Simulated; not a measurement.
L1₀ (CuAu-type) CoPt: enthalpy of formation by level of theory

No measured value is used here.

| level (code) | value (eV/atom) |
|---|---|
| LDA | ? |
| PBE | -0.086 |
| revPBE | -0.097 |
| PBE-D4 | -0.068 |
| r²SCAN | -0.151 |
| r²SCAN+rVV10 | -0.144 |
| r²SCANh | ? |

### Question
What belongs in the gaps?

### Answer

- LDA, value (eV/atom): -0.051
- r²SCANh, value (eV/atom): -0.310

Spin-polarised runs: LDA (parallel moments), PBE (parallel moments), revPBE (parallel moments), PBE-D4 (parallel moments), r²SCAN (parallel moments), r²SCAN+rVV10 (parallel moments), r²SCANh (parallel moments). Density-functional levels without +SOC have no spin–orbit coupling, which shifts binding energies of heavy elements. Each level is taken at its own relaxed cell. Cutoffs and k meshes differ between the levels. The program's density-functional and Hartree–Fock values are scalar-relativistic unless marked +SOC, with PAW data made under PBE.
